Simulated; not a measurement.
A structure of (Co,Rh)Si alloy cell CoRhSi2 (FeSi (B20) type start) off equilibrium:

```xyz
16
Lattice="4.5979 0.0000 4.5942 0.0014 4.5876 4.5928 0.0014 -4.5876 4.5928" Properties=species:S:1:pos:R:3 pbc="T T T"
Co     3.9460    -1.6141     6.2012
Co     3.9474    -1.6141    10.7941
Rh     2.9781    -2.9342     8.5568
Rh     2.9781     1.6535     8.5568
Rh     1.6234    -0.6404     7.5195
Rh     1.6220    -0.6404     2.9267
Co     0.6541    -3.9079     5.2823
Co     0.6541     0.6797     5.2823
Si     0.6469     1.5702     2.9266
Si     0.6483     1.5702     7.5195
Si     1.4954    -1.6096     5.3451
Si     1.4954     2.9781     5.3451
Si     3.1060     0.6843    10.7312
Si     3.1046     0.6843     6.1384
Si     3.9532    -0.7236     8.5569
Si     3.9532     3.8640     8.5569
```

All values below come from PBE (plane waves to 420 eV, PAW). No spin–orbit coupling; the runs are not spin-polarised. Its k-point mesh 7×6×6, Fermi–Dirac width 0.05 eV.

### Question
What forces act on the atoms (eV/Å, in the order given), and what is the pressure?

### Answer
| atom | Fx | Fy | Fz |
|---|---|---|---|
| Co1 | -0.179 | 0.042 | 0.154 |
| Co2 | -0.179 | 0.042 | 0.154 |
| Rh3 | -0.141 | -0.119 | -0.312 |
| Rh4 | -0.141 | -0.119 | -0.312 |
| Rh5 | 0.141 | -0.119 | 0.312 |
| Rh6 | 0.141 | -0.119 | 0.312 |
| Co7 | 0.179 | 0.042 | -0.154 |
| Co8 | 0.179 | 0.042 | -0.154 |
| Si9 | 0.448 | -0.064 | 0.469 |
| Si10 | 0.448 | -0.064 | 0.469 |
| Si11 | 0.181 | 0.140 | -0.167 |
| Si12 | 0.181 | 0.140 | -0.167 |
| Si13 | -0.181 | 0.140 | 0.167 |
| Si14 | -0.181 | 0.140 | 0.167 |
| Si15 | -0.448 | -0.064 | -0.469 |
| Si16 | -0.448 | -0.064 | -0.469 |

Pressure: 0.54 GPa.
